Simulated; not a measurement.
H on the 1x1 (111) surface of fcc Al, one in a 2x2 cell, energies for each (28.3 Å²). Energies are against ½ H2(g), without zero-point or thermal terms; each row is named by its start.

Method: PBE (plane waves to 420 eV, PAW).

Model: 17-atom slab, 7.0 Å thick at the start under the adsorbate (thin: gaps and levels are the slab's own), 6x6x1 mesh, Fermi-Dirac 0.1 eV, dipole correction, 8 atoms held, the rest relaxed; each run with such symmetry as its start has; no spin, no spin-orbit, no U, no dispersion correction.

A negative adsorption energy means that the adsorbate is more stable on the surface than in its reference. Heights count from the host atoms within 0.3 Å of the top one.

```
starting site                           E_ads (eV)  height (Å)  nearest host atom (Å)  bonded to  Δ work function (eV)  lateral drift (Å)
--------------------------------------  ----------  ----------  ---------------------  ---------  --------------------  -----------------
top Al                                         [?]        1.62                Al 1.62         Al                  0.75                0.0
hollow Al-Al-Al over Al at depth 2.3 Å         [?]        1.07                Al 1.96       3 Al                 -0.01                0.0
hollow Al-Al-Al over Al at depth 4.6 Å        0.24        0.91                Al 1.93       3 Al                 -0.08                0.0
bridge Al-Al (span 2.9 Å)                     0.24        0.92                Al 1.93       3 Al                 -0.08                0.8
```

Q: Some entries are withheld; supply them.

A: 
- top Al, E_ads (eV): 0.21
- hollow Al-Al-Al over Al at depth 2.3 Å, E_ads (eV): 0.39
